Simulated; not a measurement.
Input and output of a self-consistent single point for NiPt (R3m, 2 atoms in the cell) (unnamed code).

Level of theory: LDA (PW92), harder PAW files (source: dft) made with PBE (plane waves; the unnamed code).

The change in words: lattice scaled by 0.98; basis.ecutwfc: 420 eV → 415 eV; hamiltonian.pseudopotentials: {kind: paw} (the program's default PAW files) → {kind: paw, source: dft}. Reference geometry:
```
NiPt
1.0
    1.34683     0.77759     4.20850
   -1.34683     0.77759     4.20850
    0.00000    -1.55519     4.20850
Ni Pt
1 1
Direct
  0.00396   0.00396   0.00396
  0.50000   0.50000   0.50000
```
Moments meant for the start (each program seeds them in its own way; μB, in the order of the atoms Ni Pt): 2.0 0.0.

Reference input (self-consistent single point, DFT, LDA (PW92), plane waves, default PAW files made with PBE): basis.ecutwfc = 420 eV; kpoints.mp_grid.grid = 10 10 10; hamiltonian.xc = lda; hamiltonian.pseudopotentials = {kind: paw} (the program's default PAW files); magnetization.spin_polarized = true; scf.occupations.method = fermi_dirac; scf.occupations.width = 0.1 eV. This run's input differs from it in these lines:

Unnamed-code input:
```diff
@@ -2,5 +2,5 @@
   lattice:
-    - [1.34683200, 0.77759300, 4.20849900]
-    - [-1.34683200, 0.77759300, 4.20849900]
-    - [0.00000000, -1.55518800, 4.20849900]
+    - [1.31989500, 0.76204100, 4.12432900]
+    - [-1.31989500, 0.76204100, 4.12432900]
+    - [0.00000000, -1.52408400, 4.12432900]
   atoms:
@@ -9,3 +9,3 @@
 basis:
-  ecutwfc: 420.0
+  ecutwfc: 415.0
 kpoints:
@@ -17,2 +17,3 @@
     kind: paw
+    source: dft
 magnetization:
```

Output, abridged:

```
SCF iter   1: F=—  HF=-18038.517956 eV  |F-HF|=—  |Δ(HF+E_count)|=         —  Δρ=1.64e-1 (↑1.53e-1 ↓1.64e-1)  dr2=1.00e1  dr2_m=4.17e0  M=0.315 μB ∫|m|=0.328 μB  β_m=0.30  ethr=3.10e-3  ⟨swp⟩=4.6  Hψ=18975  notcnv=0
Mixer restart at iter 1: flushing history
all-band conjugate gradients solve this SCF's bands
preconditioner: auto → none
   [... lines left out ...]
SCF iter  12: F=—  HF=-18035.734054 eV  |F-HF|=—  |Δ(HF+E_count)|=   1.71e-8  Δρ=1.03e-5 (↑5.63e-6 ↓1.03e-5)  dr2=4.00e-8  dr2_m=1.03e-8  M=0.853 μB ∫|m|=0.901 μB  β_m=0.64  ethr=3.83e-10  ⟨swp⟩=2.8  Hψ=8234  notcnv=0  defer=21
SCF iter  13: F=-18035.734054 eV  HF=-18035.734054 eV  |F-HF|=1.06e-8  |Δ(HF+E_count)|=   5.11e-9  Δρ=5.07e-6 (↑1.06e-6 ↓5.07e-6)  dr2=1.02e-8  dr2_m=1.05e-9  M=0.853 μB ∫|m|=0.901 μB  ethr=1.11e-10  ⟨swp⟩=2.1  Hψ=15137  notcnv=0
SCF 1 converged in 13 iterations: F = -18035.734054 eV  dr2 = 1.02e-8
Magnetization: 0.8526 μB (18.4263 up, 17.5737 down)
Absolute magnetization: 0.9012 μB (∫|ρ↑−ρ↓|, with the PAW one-centre terms)
Spin contamination: 0.0201 ħ² per cell (⟨S²⟩ above its minimum at these occupations)
Per-site moments (μB) at R_I (Å): [(0.7021797875163457, 1.0415664599146697), (0.16877420107161106, 1.0415664599146697)]
Free energy (F): -18035.734054 eV
Internal energy: -18035.627786 eV  (E = F + TS)
E sigma→0 (E₀):  -18035.680920 eV
Entropy (-TS):   -0.106268 eV (-53.134 meV/atom)
Fermi energy:    22.351074 eV
--- Forces (eV/Å), atoms counted from 1 ---
  atom   1  Ni     0.00000000     0.00000005    -0.60633231
  atom   2  Pt     0.00000000    -0.00000005     0.60632230
--- Stress (GPa, compression-positive) ---
       13.876135       0.000000      -0.000000
        0.000000      13.876135       0.000001
       -0.000000       0.000001       7.141456
  P = ⅓ Tr σ = 11.6312 GPa (116.312 kbar)
  The stress holds the Pulay correction. Without it, at fixed plane waves, as pw.x and ABINIT print it: P = -317.2254 GPa
```

The run converged in 13 iterations. Against the reference run the pressure goes from -9.47 to 11.63 GPa, the largest force goes from 0.484 to 0.606 eV/Å and the size of the net moment moves little (0.44 to 0.43 μB/atom).

Layers of Ni and Pt alternate along the threefold axis (L1₁-type order), unlike in the known L1₀ phase of NiPt. The starting cell comes from a database of computed structures (which also holds hypothetical and non-ambient phases and stackings), without a prior relaxation at this level. Its lattice was rescaled by up to half a per cent. One atom was moved a little off its site on purpose. For this run, on top of that: lattice scaled by 0.98. With one magnetic atom in the cell only a parallel order is possible. The unnamed code's pressure includes its estimate of the finite-basis (Pulay) stress. Without the estimate this run gives -317.23 GPa. The cutoff lies far below the one recommended for these files, so the energy, forces and stress aren't converged: the changes in pressure and force mix the effect of the compression with the error of the small basis.
